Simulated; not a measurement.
## SnO (space group Cmce, No. 64; a layered crystal, not the common tetragonal form)

```xyz
8
Lattice="2.2545 -2.5813 0.0000 2.2545 2.5813 0.0000 0.0000 0.0000 12.1443" Properties=species:S:1:pos:R:3 pbc="T T T"
Sn     2.2545     2.2180     0.0054
Sn     2.2545    -2.2180     6.0776
Sn     2.2545     0.3601     2.7783
Sn     2.2545    -0.3601     8.8504
O      2.2545     0.1482     0.6531
O      2.2545    -0.1482     6.7252
O      2.2545     2.4297     2.1309
O      2.2545    -2.4297     8.2030
```

Computed with plane-wave PAW DFT at the r2SCAN+rVV10 level (unnamed code 500 eV), no spin-orbit coupling. Γ-centred 10×10×3 mesh, Fermi–Dirac width 0.05 eV.

```json
{
  "volume_per_atom": "17.67 Å³",
  "density": "6.33 g/cm³",
  "band_gap": "1.64 eV, indirect, Γ → Γ–S (75 % along)",
  "total_energy": "-3302.433 eV/atom (σ→0; compares only within this code and set-up)"
}
```

Whether these cells are dynamically stable was not tested.
